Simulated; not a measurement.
Take NaBr in the rock salt structure (space group Fm-3m, No. 225; a = 6.036 Å) as the base.

(Cell as relaxed with PBE.)

Levels (PAW): PBE (420 eV, scalar-relativistic without spin-orbit coupling); PBEsol (420 eV, scalar-relativistic without spin-orbit coupling).

Each level relaxes its own structure.

```tsv
base	PBE	PBEsol
volume per atom	27.49 Å³	26.03 Å³
lattice parameter a	11.406 bohr	11.201 bohr
band gap	4.07 eV	4.07 eV
```

One thing is altered: a hydrostatic pressure of 9 GPa.

| quantity | PBE | PBEsol |
|---|---|---|
| band gap | 4.95 eV | 4.91 eV |
| shift of the gap caused by the change | +0.88 eV | +0.85 eV |
| electron mass | 0.29 mₑ (at Γ) | 0.28 mₑ (at Γ) |
| volume per atom | 21.28 Å³ | 20.51 Å³ |

PBE's band gap lies 0.035 eV above PBEsol's; PBE's shift of the gap caused by the change lies 0.036 eV above PBEsol's; PBE's volume per atom lies 0.77 Å³ above PBEsol's (3.8 %). Neither level is exact; PBEsol is the comparison here, not a measurement.

Load acts through the strain it causes; cell and atoms are relaxed under it. Effective masses come from finite differences of ±0.01 Å⁻¹. Whether these cells are dynamically stable was not tested. Competing high-pressure phases were not computed.
